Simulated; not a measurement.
Take TaN in the rock salt structure (space group Fm-3m, No. 225; a = 4.416 Å; relaxed with 0.1 eV smearing) as the base. Axes: x, y, z lie along the cube axes.

Method: PBE (PAW; 420 eV plane waves; no SOC), earlier PAW set.

For the base:

| Quantity | Value |
|---|---|
| Shortest interatomic distance | 2.208 Å |

It is then changed as follows: uniaxial stress, 1 GPa tension along z, with the cell and atoms free to relax against it.

Problem. How does this affect the strain response?

Solution. The strain response (xx, yy, zz) is (−0.02, −0.02, +0.15) %.

Problem. Predict the new energy relative to the base.

Solution. The energy stays essentially unchanged.

Problem. Estimate the effect on the shortest interatomic distance.

Solution. The shortest interatomic distance remains 2.208 Å.

Stability under load was not tested beyond the relaxation. The final runs are not spin-polarised. This is not the structure that TaN has at room temperature and ambient pressure.
